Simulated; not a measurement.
A stack in vacuum: ZrS2 (1×1) on ZrSe2 (1×1), started at antiparallel, shifted by (1/3,2/3) (ZrSe2 octahedral (1T); ZrS2 octahedral (1T); facing atoms over hollows or bridges; layers strained to one cell).

Methods: PBE+D3(BJ) (plane waves to 420 eV, PAW); PBE+D3(BJ) with spin-orbit coupling (plane waves to 420 eV, PAW); HSE06 (plane waves to 420 eV, PAW). Geometries and values that name no level are of the first. Values not marked SOC have no spin–orbit coupling; PBE gaps are too small against experiment. Its k-point mesh 9×9×1, Fermi–Dirac width 0.01 eV. HSE06 ran on meshes of its own (9×9×1); its edges and gaps are taken over the mesh and over extra points off it, mostly where PBE has its edges. A dipole correction is on.

Problem. Predict its spacing, binding, gap and band alignment.

Solution. The gap between facing atomic planes is 2.91 Å and the step of the vacuum level across the stack (top less bottom) is -0.02 eV. The in-plane strain of ZrS2 against the same sheet relaxed alone comes out as +2.9 %, the interaction energy of the frozen layers is -22.8 meV/Å² and the interaction energy without the D3 term at this geometry is +4.2 meV/Å². The PBE gap over the mesh and listed points off it comes out as 0.36 eV, indirect (lowest direct gap 0.67 eV), the valence and conduction edges under the vacuum level of the lower face is 5.57 and 5.21 eV and the HSE06 gap at the same geometry is 1.03 eV. The PBE+SOC gap at the same geometry comes out as 0.20 eV, the valence and conduction offsets, upper less lower, from the shift of the potential inside the sheets is -1.07 and -0.02 eV and the pair of offsets from the separate layers' vacuum levels is -1.06 and -0.01 eV.
